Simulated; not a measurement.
The parent structure is Cu in the fcc (Cu type) structure (space group Fm-3m, No. 225; a = 3.630 Å; relaxed with 0.1 eV smearing). Axes: x, y, z lie along the cube axes.

Method: PBE/PAW, no spin-orbit coupling.

Before the change:

| Quantity | Value |
|---|---|
| Pressure | 0.0 GPa |
| Shortest interatomic distance | 2.567 Å |

Modification: tensor shear ε_xy = +1.71 % (engineering shear γ = 0.0342); the atoms relax in the strained cell.

Task: Predict the new energy relative to the base, pressure and shortest interatomic distance.

Result: The energy rises by 3.4 meV/atom; the pressure (mean of the normal stresses, compression positive) goes from zero to 0.2 GPa; the shortest interatomic distance decreases by 0.044 Å (2.567 Å → 2.523 Å).

Stability against distortions was not tested. The final runs are not spin-polarised.
